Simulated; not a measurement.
This concerns the formation energy of MgS (rock salt, Fm-3m) from the elements. Reaction: S (Fddd) + Mg (hcp) → MgS (rock salt). Negative: the products are lower in energy. The value is per atom of the solid.

MgS (rock salt, Fm-3m), 2 atoms in the cell, k-point mesh 12×12×12 on the run's own vectors.
```yaml
crystal:
  lattice:
    - [0.00000, 2.57732, 2.57732]
    - [2.57732, 0.00000, 2.57732]
    - [2.57732, 2.57732, 0.00000]
  atoms:
    - { symbol: Mg, position: [0.00000, 0.00000, 0.00000] }
    - { symbol: S, position: [0.50000, 0.50000, 0.50000] }
```

S (Fddd), 32 atoms in the cell, k-point mesh 4×4×4 on the run's own vectors. Conventional cell: a = 10.3249 Å, b = 12.6972 Å, c = 24.3792 Å, α = 90.00°, β = 90.00°, γ = 90.00°.

Mg (hcp, P6₃/mmc), 2 atoms in the cell, k-point mesh 24×24×12 on the run's own vectors. Conventional cell: a = b = 3.137 Å, c = 5.101 Å, α = β = 90.00°, γ = 120.00°.

Computed with an electronic-structure code (plane waves, PAW), its PAW set soft_1, cutoff 500 eV. The structures are at rest with PBE+D3(BJ); other levels are single points on them. Neutral cells; Fermi-Dirac smearing of at most 0.10 eV in the solids, energies taken to zero width. The lattices are those relaxed with PBE+D3(BJ), so at other levels the solids can be strained, which adds to the spread. Larger cells are relaxed from a start prepared with the learned potential CHGNet, on a coarser mesh till forces fall under 0.03 eV/Å, which some starts already meet. A dispersion term (D3(BJ), or D4 for r2SCAN) was computed beside these levels and is taken off wherever the name lacks it. Space groups of crystals are read within 0.01 Å. Static lattices, no vibrational contributions. Cells are local rest points, mostly with their start's symmetry.

Task: What is the computed value (r2SCAN)?

Result: -1.68 eV/atom, for S (Fddd) + Mg (hcp) → MgS (rock salt).

Task: How does the value move with the functional?

Result: 
```json
[
 {"Functional": "r2SCAN+D4", "value (eV/atom)": "-1.72", "less r2SCAN": "-0.04"}
]
```

The levels shown span 0.04 eV/atom, from r2SCAN+D4 (-1.72) to r2SCAN (-1.68).

The program is a code for electronic structure.
